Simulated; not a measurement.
The slab is beta-cristobalite SiO2(111) with single silanols, 2x2 cell, lowest Si atoms H-capped and held; cell 10.3 x 10.3 Å at 60°; in-plane lattice constant set by hand; about 7 Å thick over the host's atoms, 24 atoms held. Method: PBE-D3(BJ) (plane waves to 420 eV, PAW). Sampling: 1x1x1 k points. The slab states were run without spin polarisation. No Hubbard U. A thicker slab, a larger cell or a denser mesh can move such energies by a tenth of an eV or more. All energies are electronic energies at 0 K, without vibrations. Each state was relaxed from one prepared geometry.

One TiF4 a cell is brought to beta-cristobalite SiO2(111) with single silanols. Relaxed result near the molecule:

```
atom     x (Å)   y (Å)   z (Å)
------  ------  ------  ------
O(28)   11.105   5.110   7.476
O(41)    8.536   5.599   7.156
O(48)    9.995  -0.311   9.185
H(49)    9.992   0.443   9.796
O(50)    7.630   4.269   9.241
H(51)    6.817   4.107   9.747
H(53)   12.842   4.798   9.878
O(54)   10.044   8.688   9.244
H(55)    9.891   7.775   9.542
Ti(a0)   9.425   4.243  10.655
F(a1)    9.860   2.784   9.726
F(a2)   10.795   4.254  11.776
F(a3)    8.101   4.025  11.815
F(a4)    9.677   5.903  10.007
```

### Question
What is the adsorption energy against the free TiF4 and the slab before, and how much of it is dispersion?

### Answer
-0.81 eV (negative: bound); the D3 term gives -0.35 eV of it. Bonds to the surface: O(50)-Ti(a0) 2.29 Å.

Here TiF4 is the monomer. The cristobalite slab is an idealised model of a hydroxylated silica surface, not a relaxed bulk phase.
